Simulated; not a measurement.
## N on the 1x1 (101) (indexed on the two-atom tetragonal cell) surface of TiAl (cut with top plane Al + Ti), one in a 2x1 cell, started at the site 'hollow Al-Ti-Ti over Al at depth 4.7 Å'

The numbers are results of r2SCAN, at the PBE geometry (plane waves to 500 eV, PAW), not measurements.

Set-up: 17 atoms, 7.1 Å thick at the start under the adsorbate (thin: gaps and levels are the slab's own); mesh 5x6x1; 0.1 eV smearing; dipole correction on; single point; on the structure that PBE left under its start's symmetry; no spin, no spin-orbit, no U, no dispersion correction. At the end it is bonded to Al + 2 Ti. In PBE it is, or lies within 0.03 eV of, the lowest of the starts that converged; the order may differ at this level.

- adsorption energy against ½ N2(g) at the same level = -2.26 eV
- work function of the top face = 5.09 eV
- change of the work function = 0.71 eV
- change of the step from the bottom to the top vacuum level, against the clean slab = 0.72 eV
- height of the binding atom over the mean of the host atoms within 0.3 Å of the top one = 1.013 Å
- nearest host atoms of the binding atom = Ti at 1.85 Å, Ti at 1.85 Å, Al at 1.96 Å
- cost = around 90 core-seconds (rough)

A negative adsorption energy means that the adsorbate is more stable on the surface than in its reference.
